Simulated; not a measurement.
Step 1 of the relaxation of C vacancy + C vacancy + Bi interstitial in diamond, charge −1: positions (Å) and forces (eV/Å). Calculation: PBE, PAW (plane waves to 420 eV). Γ-point k-points, no spin polarisation. The relaxation began from the geometry relaxed at the charge before, with small random moves. Other starts of this defect can end lower.

```
215
Lattice="10.7146 0.0000 0.0000 0.0000 10.7146 0.0000 0.0000 0.0000 10.7146" Properties=species:S:1:pos:R:3:forces:R:3 pbc="T T T"
C     -0.0122    -0.0045    -0.0093    0.0980   -0.1928    0.1394
C      0.0037     1.7849     1.7880   -0.1225   -0.0870   -0.1718
C      0.8912     0.8935     0.8910   -0.1172   -0.2311    0.1404
C      0.8992     2.6810     2.6792   -0.0729   -0.0872   -0.0165
C      1.7848    -0.0001     1.7857   -0.1288    0.1362   -0.0732
C      1.7816     1.7829     0.0092    0.0027    0.0834   -0.2134
C      2.6796     0.8958     2.6767   -0.0741    0.1490    0.1260
C      2.6779     2.6818     0.9013   -0.0664   -0.1826   -0.1607
C      0.0062     0.0102     3.5630   -0.1784   -0.2347   -0.1419
C      0.0092     1.7877     5.3494   -0.0493    0.0517    0.1275
C      0.8957     0.8920     4.4605    0.0001    0.2814   -0.0987
C      0.9030     2.6699     6.2501    0.0746    0.2135    0.0899
C      1.7832     0.0095     5.3521    0.2713    0.0702    0.1662
C      1.7912     1.7949     3.5719   -0.0913   -0.2547   -0.0191
C      2.6717     0.9130     6.2501    0.0990   -0.2156    0.0554
C      2.6772     2.6849     4.4684    0.2756    0.1394   -0.0315
C      0.0102     0.0078     7.1345   -0.1372    0.5174    0.3119
C     -0.0018     1.7771     8.9251   -0.1360   -0.0071    0.2215
C      0.8973     0.8972     8.0323   -0.0167    0.0023   -0.0196
C      0.8873     2.6715     9.8296    0.1996   -0.1047   -0.1607
C      1.7784     0.0041     8.9316   -0.0818   -0.1435    0.0219
C      1.7907     1.7925     7.1467   -0.0626   -0.0567   -0.0867
C      2.6726     0.8960     9.8247   -0.1138    0.0965    0.1209
C      2.6802     2.6812     8.0441   -0.1109   -0.1165   -0.0356
C      0.0013     3.5618     0.0029   -0.0421   -0.0795    0.1997
C      0.0031     5.3507     1.7948    0.0507    0.1219   -0.2045
C      0.8902     4.4619     0.9005    0.1309   -0.0791   -0.1450
C      0.9013     6.2442     2.6766    0.1491    0.3201   -0.0342
C      1.7872     3.5709     1.7865    0.0245    0.0430    0.1706
C      1.7914     5.3476     0.0127   -0.1819    0.2129   -0.0496
C      2.6834     4.4633     2.6818   -0.1427    0.1724    0.1386
C      2.6766     6.2491     0.9059   -0.2524    0.0207    0.1726
C      0.0103     3.5723     3.5687   -0.1109   -0.1171    0.1242
C      0.0159     5.3488     5.3488    0.1818    0.1188    0.1176
C      0.9026     4.4587     4.4648    0.0793    0.2100   -0.0908
C      0.9092     6.2462     6.2515   -0.5527    0.1972    0.0793
C      1.7901     3.5763     5.3610    0.0661   -0.2136   -0.0052
C      1.7933     5.3581     3.5708    0.0283   -0.0783    0.2057
C      2.6828     4.4663     6.2571    0.2923    0.0079   -0.0436
C      2.6893     6.2511     4.4738   -0.0949    0.0761   -0.2218
C      0.0207     3.5559     7.1410    0.1294   -0.2852    0.0906
C      0.0389     5.3182     8.9442   -0.4916    0.4480   -0.6230
C      0.9130     4.4494     8.0428    0.0531   -0.2684    0.0356
C      0.9046     6.2394     9.8256   -0.0383   -0.0568    0.2501
C      1.7929     3.5571     8.9391   -0.1487    0.1785   -0.1650
C      1.7962     5.3519     7.1430   -0.0741    0.1848    0.2730
C      2.6707     4.4547     9.8343    0.2409    0.0357   -0.1046
C      2.6787     6.2550     8.0414    0.1276   -0.3788   -0.1263
C      0.0145     7.1352     0.0122   -0.1126    0.3238   -0.0967
C      0.0002     8.9326     1.7815   -0.1215   -0.2722   -0.0727
C      0.8921     8.0285     0.8974    0.2587    0.1243    0.1602
C      0.8953     9.8229     2.6745   -0.0900    0.1889   -0.0834
C      1.7923     7.1436     1.7911   -0.2430   -0.0725    0.0109
C      1.7730     8.9330     0.0030    0.0359   -0.2336   -0.1083
C      2.6756     8.0462     2.6810    0.1184   -0.2164   -0.0063
C      2.6654     9.8283     0.8917    0.2091   -0.1366    0.1718
C      0.0199     7.1487     3.5556    0.0949   -0.4167   -0.3104
C      0.0408     8.9424     5.3209    0.0857   -0.2815   -0.1309
C      0.9129     8.0372     4.4407    0.0379    0.3096    0.1212
C      0.9062     9.8282     6.2380   -0.2008    0.0605    0.1315
C      1.7907     7.1465     5.3516    0.0456   -0.0463    0.2159
C      1.7934     8.9398     3.5623   -0.0970   -0.3140    0.0200
C      2.6725     8.0442     6.2506    0.2745   -0.1474   -0.1407
C      2.6722     9.8291     4.4635    0.0921    0.0933   -0.0962
C      0.0024     7.1477     7.1731    0.4517   -0.1446   -1.5252
C     -0.0089     8.9004     8.8842   -0.1888    1.5186    1.5592
C      0.8969     8.0381     8.0363   -0.0854   -0.4057   -0.1692
C      0.8811     9.8123     9.8207   -0.0544    0.1563   -0.4994
C      1.7887     7.1394     8.9383   -0.1076    0.1470   -0.2307
C      1.7884     8.9364     7.1390   -0.1717   -0.1275    0.0338
C      2.6653     8.0367     9.8257   -0.0085    0.0678    0.4033
C      2.6632     9.8302     8.0387    0.2262    0.0408    0.0236
C      3.5599     0.0106     0.0078   -0.1804   -0.2150   -0.1136
C      3.5714     1.7913     1.7875   -0.0414   -0.0619    0.1149
C      4.4559     0.8929     0.8950    0.0684    0.1927    0.1596
C      4.4656     2.6856     2.6818   -0.1700   -0.0246    0.3198
C      5.3491     0.0114     1.7978   -0.0404   -0.1185   -0.2274
C      5.3459     1.7875     0.0097    0.1358    0.0051   -0.0305
C      6.2490     0.9069     2.6721   -0.1210   -0.0454    0.3143
C      6.2415     2.6719     0.9109    0.1134    0.0655   -0.0591
C      3.5643     0.0095     3.5759    0.1304   -0.0778   -0.0718
C      3.5760     1.7986     5.3565   -0.2069   -0.0157    0.1396
C      4.4616     0.9042     4.4626   -0.0414    0.1686    0.0955
C      4.4674     2.6882     6.2605    0.0691    0.0851   -0.2902
C      5.3497     0.0260     5.3559   -0.1424   -0.1375   -0.1332
C      5.3535     1.7943     3.5789    0.1549    0.1384   -0.2321
C      6.2429     0.9067     6.2535    0.3416    0.0024   -0.4187
C      6.2491     2.6946     4.4720    0.0425   -0.2408   -0.0908
C      3.5538     0.0212     7.1463   -0.4357    0.2806   -0.1727
C      3.5613     1.7972     8.9389   -0.0549   -0.1971   -0.3027
C      4.4422     0.9110     8.0415   -0.1051    0.3134    0.1413
C      4.4547     2.6739     9.8285    0.1094    0.1463    0.1900
C      5.3162     0.0358     8.9366   -0.1963    0.3470    0.0672
C      5.3536     1.7935     7.1443    0.0162    0.0621    0.2844
C      6.2344     0.9024     9.8268   -0.0131    0.1195    0.1929
C      6.2486     2.6849     8.0407   -0.1814   -0.1985    0.0539
C      3.5678     3.5667     0.0086    0.0690    0.2208    0.0541
C      3.5664     5.3581     1.7990    0.2698    0.0231   -0.0762
C      4.4607     4.4678     0.9099   -0.1237   -0.3062    0.0033
C      4.4675     6.2501     2.6884   -0.0855    0.2281    0.1424
C      5.3505     3.5747     1.8009    0.1726    0.0266   -0.1543
C      5.3478     5.3482     0.0282    0.0302    0.1825   -0.3314
C      6.2494     4.4710     2.6866    0.0491   -0.1677    0.2047
C      6.2442     6.2437     0.9050    0.1825    0.4266    0.0316
C      3.5726     3.5830     3.5809    0.1143   -0.2400   -0.0664
C      3.5811     5.3621     5.3677    0.1652    0.3917    0.1735
C      4.4760     4.4767     4.4794   -0.2718   -0.0985   -0.1824
C      4.5019     6.2914     6.2663   -1.4864   -1.4698    0.2116
C      5.3611     3.5878     5.3639    0.5795   -0.0450    0.3526
C      5.3645     5.3634     3.5833    0.0016   -0.0526    0.2164
C      6.2989     4.4805     6.2803   -1.7862   -0.4031   -0.1875
C      6.2476     6.2468     4.5023    0.6476    0.4536   -0.6723
C      3.5725     3.5683     7.1518   -0.2571    0.0257    0.2439
C      3.5645     5.3521     8.9410   -0.2699    0.1254    0.2920
C      4.4502     4.4561     8.0568   -0.0934   -0.1964   -0.5654
C      4.4224     6.2460     9.8689    0.5174    0.3988   -0.4818
C      5.3548     3.5643     8.9482   -0.1648   -0.0540   -0.1958
C      5.3320     5.3420     7.1631    1.5111    0.5780    0.5297
C      6.2391     4.4242     9.8635    0.6966    0.2369    0.1824
C      6.1547     6.1200     8.1811   -0.2983    0.2861    0.4470
C      3.5443     7.1432     0.0266    0.2310    0.0224   -0.0929
C      3.5631     8.9342     1.7969   -0.2924    0.0681   -0.0661
C      4.4393     8.0432     0.9206    0.0118   -0.0470   -0.1318
C      4.4518     9.8297     2.6824    0.0893    0.0628   -0.0040
C      5.3526     7.1432     1.7942   -0.1184   -0.0133    0.0692
C      5.3126     8.9412     0.0405   -0.0712   -0.5890   -0.2860
C      6.2431     8.0402     2.6786    0.1141    0.0464    0.2314
C      6.2349     9.8266     0.9103    0.1128    0.0267   -0.2508
C      3.5731     7.1531     3.5768   -0.2859   -0.0865   -0.2594
C      3.5623     8.9392     5.3519   -0.1830    0.1896    0.1544
C      4.4485     8.0478     4.4551    0.1449   -0.3364    0.1385
C      4.4227     9.8664     6.2498   -0.0077    0.0797   -0.2354
C      5.3369     7.1421     5.3555    1.2208    1.5558    0.2994
C      5.3462     8.9425     3.5664    0.0450    0.0111   -0.0170
C      6.1699     8.1845     6.1473   -1.3326    0.0228    0.1273
C      6.2393     9.8628     4.4340    0.3423   -0.3344   -0.1382
C      3.5731     7.1488     7.1481   -0.3457    0.2617    0.0641
C      3.5533     8.9348     8.9397   -0.2406    0.0771    0.1200
C      4.4098     8.0470     8.0505    1.6215    0.0989   -0.6496
C      4.4391     9.8327     9.8369    0.0459    0.0260   -0.0324
C      5.3240     7.1360     8.9627   -1.3027   -1.0805    0.7122
C      5.2848     9.0186     7.1212    0.6325   -1.2028    0.0745
C      6.1707     8.0415     9.8509    0.9728    1.2790    1.1847
C      6.1615     9.8974     8.0608    1.4977   -1.0726   -0.1211
C      7.1305     0.0082     0.0124    0.1376    0.4884   -0.0080
C      7.1354     1.7868     1.7925    0.2519    0.0773   -0.1686
C      8.0356     0.8975     0.8951   -0.4724   -0.0197    0.1073
C      8.0398     2.6743     2.6777   -0.2390    0.1856    0.0813
C      8.9230     0.0041     1.7805    0.2612   -0.1632   -0.0914
C      8.9218     1.7764    -0.0019    0.1952    0.1610    0.1449
C      9.8168     0.8922     2.6710    0.2484    0.1789    0.0837
C      9.8265     2.6694     0.8928   -0.2111    0.0703    0.1087
C      7.1376     0.0216     3.5567   -0.0165    0.1381   -0.1102
C      7.1468     1.7952     5.3590   -0.2788    0.2586   -0.0913
C      8.0325     0.9189     4.4481    0.3069   -0.0951   -0.0659
C      8.0446     2.6807     6.2522   -0.1287   -0.0623    0.0619
C      8.9342     0.0413     5.3263   -0.5499   -0.3309    0.1591
C      8.9291     1.7974     3.5594   -0.0164   -0.2070    0.1373
C      9.8297     0.9090     6.2430   -0.0626   -0.2573   -0.1222
C      9.8315     2.6747     4.4556   -0.1127    0.1695    0.1263
C      7.1555     0.0086     7.1129   -1.3052    0.5514    1.6393
C      7.1346     1.7905     8.9310   -0.0087   -0.1285   -0.0177
C      8.0294     0.9024     8.0354    0.0110   -0.4930   -0.1358
C      8.0289     2.6721     9.8289    0.1278   -0.0678    0.1603
C      8.8966    -0.0280     8.9427    0.8049    1.3807   -1.1593
C      8.9311     1.7830     7.1422    0.1816    0.2414    0.2176
C      9.8125     0.8831     9.8228   -0.1155   -0.1003   -0.2000
C      9.8239     2.6713     8.0432    0.0460    0.0781   -0.2487
C      7.1375     3.5552     0.0286   -0.1752   -0.3092    0.1031
C      7.1422     5.3534     1.8036    0.1191    0.1380   -0.3239
C      8.0353     4.4452     0.9226    0.0932   -0.0891   -0.1041
C      8.0446     6.2495     2.6815   -0.3911    0.0269   -0.0590
C      8.9321     3.5595     1.8000   -0.0478   -0.0602   -0.3071
C      8.9334     5.3166     0.0377   -0.0155    0.1572    0.3266
C      9.8293     4.4534     2.6759   -0.0413    0.2043    0.1806
C      9.8229     6.2428     0.9027    0.1478   -0.0978    0.0416
C      7.1436     3.5719     3.5697    0.2442    0.0429    0.0866
C      7.1637     5.3514     5.3983    1.0960    0.8430   -1.1102
C      8.0513     4.4593     4.4549   -0.5566   -0.1117    0.3070
C      8.2300     6.1632     6.1482   -0.5988   -0.5943    0.3228
C      8.9369     3.5650     5.3595    0.3163   -0.0002   -0.2175
C      8.9424     5.3564     3.5602   -0.0829    0.0179    0.2715
C      9.8650     4.4295     6.2489   -0.2816    0.1400    0.5812
C      9.8586     6.2500     4.4278    0.4819    0.2323    0.1837
C      7.1503     3.5719     7.1549   -0.1284   -0.3069   -0.1192
C      7.1592     5.2832     8.9868   -1.8586    0.4922    0.4270
C      8.0061     4.4367     8.0481    1.9358    0.2920    0.1671
C      8.0817     6.1885     9.8730   -0.7826    0.3307    0.3538
C      8.9296     3.5588     8.9408   -0.1612   -0.0778   -0.1281
C      8.9994     5.3106     7.1681   -0.6289   -0.4512   -2.0123
C      9.8252     4.4454     9.8368    0.1584   -0.0104   -0.1579
C      9.8440     6.2065     8.0397    1.5068   -0.2748    1.9010
C      7.1276     7.1748     0.0185    0.1033   -1.7568   -0.3238
C      7.1348     8.9356     1.7930    0.0634   -0.0288   -0.0923
C      8.0290     8.0372     0.8946   -0.4850    0.0608    0.2995
C      8.0365     9.8320     2.6687   -0.2390   -0.0425    0.2841
C      8.9290     7.1455     1.7865   -0.0068   -0.2405   -0.1048
C      8.8850     8.9124     0.0150    1.5714    0.9061   -1.2108
C      9.8235     8.0333     2.6696    0.1405    0.3901    0.0457
C      9.8146     9.8120     0.8808   -0.3170    0.2381    0.3948
C      7.1476     7.1544     3.5699    0.0621   -0.6135    0.3291
C      7.1207     8.9584     5.2916    0.1177    1.0198    0.3360
C      8.0669     8.0370     4.4256   -0.9358    0.0640    1.0987
C      8.0200     9.8721     6.2177    1.8965   -0.6220   -1.3519
C      9.0201     7.1415     5.3174   -0.7623   -0.5299   -0.7616
C      8.9282     8.9379     3.5631    0.5413    0.0461   -0.3921
C      9.8715     8.0855     6.1947    0.9435   -0.7416    0.0428
C      9.8348     9.8323     4.4472   -0.2344    0.1668    0.0936
C      7.0087     9.0266     9.0506   -1.4657    0.6778   -1.2192
C      8.0125     9.8538     9.8086   -0.7852   -1.7749    1.4308
C      9.0171     7.0089     9.0384    1.1081   -0.5795    0.4278
C      9.0512     9.0095     6.9923   -1.4534    1.5563    0.2015
C      9.8398     8.0433     9.8252   -1.1287   -1.3190   -0.1709
C      9.8020     9.8526     8.0201    0.6916   -1.6874   -0.5453
Bi     7.5925     7.5614     7.6118   -0.4873    1.1591   -0.8451
```

The cell's energy here lies 1.26 eV above the relaxed end, reached after 4 steps.
